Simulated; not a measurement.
Start of a relaxation of (BeTe)7/(MgSe)7 zinc blende (110) superlattice on BeTe (MgSe held in this type, which need not be the stable form):

```yaml
crystal:
  lattice:
    - [4.00514, 0.00000, 0.00000]
    - [0.00000, 5.66318, 0.00000]
    - [0.00000, 0.00000, 29.46751]
  atoms:
    - { symbol: Be, position: [0.00000, 0.00000, 0.00000] }
    - { symbol: Te, position: [0.50000, 0.25000, 0.00000] }
    - { symbol: Be, position: [0.50000, 0.50000, 0.06796] }
    - { symbol: Te, position: [0.00000, 0.75000, 0.06796] }
    - { symbol: Be, position: [0.00000, 0.00000, 0.13592] }
    - { symbol: Te, position: [0.50000, 0.25000, 0.13592] }
    - { symbol: Be, position: [0.50000, 0.50000, 0.20388] }
    - { symbol: Te, position: [0.00000, 0.75000, 0.20388] }
    - { symbol: Be, position: [0.00000, 0.00000, 0.27183] }
    - { symbol: Te, position: [0.50000, 0.25000, 0.27183] }
    - { symbol: Be, position: [0.50000, 0.50000, 0.33979] }
    - { symbol: Te, position: [0.00000, 0.75000, 0.33979] }
    - { symbol: Be, position: [0.00000, 0.00000, 0.40775] }
    - { symbol: Te, position: [0.50000, 0.25000, 0.40775] }
    - { symbol: Mg, position: [0.50000, 0.50000, 0.47918] }
    - { symbol: Se, position: [0.00000, 0.75000, 0.47918] }
    - { symbol: Mg, position: [0.00000, 0.00000, 0.55408] }
    - { symbol: Se, position: [0.50000, 0.25000, 0.55408] }
    - { symbol: Mg, position: [0.50000, 0.50000, 0.62898] }
    - { symbol: Se, position: [0.00000, 0.75000, 0.62898] }
    - { symbol: Mg, position: [0.00000, 0.00000, 0.70388] }
    - { symbol: Se, position: [0.50000, 0.25000, 0.70388] }
    - { symbol: Mg, position: [0.50000, 0.50000, 0.77877] }
    - { symbol: Se, position: [0.00000, 0.75000, 0.77877] }
    - { symbol: Mg, position: [0.00000, 0.00000, 0.85367] }
    - { symbol: Se, position: [0.50000, 0.25000, 0.85367] }
    - { symbol: Mg, position: [0.50000, 0.50000, 0.92857] }
    - { symbol: Se, position: [0.00000, 0.75000, 0.92857] }
```

Calculation: PBE (plane waves to 420 eV, PAW). Scalar-relativistic, without spin–orbit coupling. Its k-point mesh 6×4×1, Fermi–Dirac width 0.01 eV.

Held fixed: cell quantities a, b, angles; free forces relaxed under 0.02 eV/Å.

**Question.** What does it relax into, and how much energy is released?

**Answer.** The energy falls by 1.074 eV, and the end has space group Pmm2, which the start had and the run cannot lower.

```yaml
crystal:
  lattice:
    - [4.00514, 0.00000, 0.00000]
    - [0.00000, 5.66318, 0.00000]
    - [0.00000, 0.00000, 29.64868]
  atoms:
    - { symbol: Be, position: [0.00000, 0.97395, 0.99977] }
    - { symbol: Te, position: [0.50000, 0.21896, 0.00355] }
    - { symbol: Be, position: [0.50000, 0.47207, 0.06982] }
    - { symbol: Te, position: [0.00000, 0.72063, 0.06792] }
    - { symbol: Be, position: [0.00000, 0.97118, 0.13593] }
    - { symbol: Te, position: [0.50000, 0.22093, 0.13672] }
    - { symbol: Be, position: [0.50000, 0.47114, 0.20388] }
    - { symbol: Te, position: [0.00000, 0.72116, 0.20388] }
    - { symbol: Be, position: [0.00000, 0.97118, 0.27182] }
    - { symbol: Te, position: [0.50000, 0.22093, 0.27104] }
    - { symbol: Be, position: [0.50000, 0.47207, 0.33793] }
    - { symbol: Te, position: [0.00000, 0.72063, 0.33983] }
    - { symbol: Be, position: [0.00000, 0.97395, 0.40798] }
    - { symbol: Te, position: [0.50000, 0.21896, 0.40420] }
    - { symbol: Mg, position: [0.50000, 0.51383, 0.47860] }
    - { symbol: Se, position: [0.00000, 0.78969, 0.47510] }
    - { symbol: Mg, position: [0.00000, 0.01592, 0.55146] }
    - { symbol: Se, position: [0.50000, 0.29110, 0.55384] }
    - { symbol: Mg, position: [0.50000, 0.51814, 0.62884] }
    - { symbol: Se, position: [0.00000, 0.79378, 0.62778] }
    - { symbol: Mg, position: [0.00000, 0.01586, 0.70388] }
    - { symbol: Se, position: [0.50000, 0.29151, 0.70388] }
    - { symbol: Mg, position: [0.50000, 0.51814, 0.77891] }
    - { symbol: Se, position: [0.00000, 0.79378, 0.77997] }
    - { symbol: Mg, position: [0.00000, 0.01592, 0.85629] }
    - { symbol: Se, position: [0.50000, 0.29110, 0.85391] }
    - { symbol: Mg, position: [0.50000, 0.51383, 0.92915] }
    - { symbol: Se, position: [0.00000, 0.78969, 0.93266] }
```
